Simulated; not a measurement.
# zinc-blende CdSe: the defect Se interstitial

Level of theory: PBE, PAW (plane waves to 420 eV). Details: 64-site cell; 2×2×2 shifted k-points; start: void with 4Cd nearest; host gap 0.49 eV; charged states image-corrected; finite-size errors of tenths of an eV; flagged in the runs: a strain field that reaches the edge of the cell.

Neighbours after relaxation, in Å: of the Se atom: Cd 2.62, Cd 2.62, Cd 2.62, Cd 2.62.

No formation energy is given, since the only charge state obtained (−2) is not settled in this cell. Chemical limits of the host: Cd-rich (Δμ(Se) = -1.27 eV; only phases computed here count, gases as isolated molecules at 0 K); Se-rich (Δμ(Se) = 0.00 eV; only phases computed here count, gases as isolated molecules at 0 K). Reference phases: Se: trigonal Se.

The name describes the start; the neighbours show where the atoms ended.

| charge | moment (μB) | largest move off a lattice site (Å) | image correction with alignment (eV) |
|---|---|---|---|
| −2† | not spin-polarised | 0.29 | 0.23 |

† Not settled in this cell, so no level is given: charge −2: a level filled in part, no spin-polarised start tried.

No other site or start that was run ended lower by more than 0.1 eV.

No usable result was obtained for charge +1, 0, −1.

Flagged in the runs: a strain field that reaches the edge of the cell.
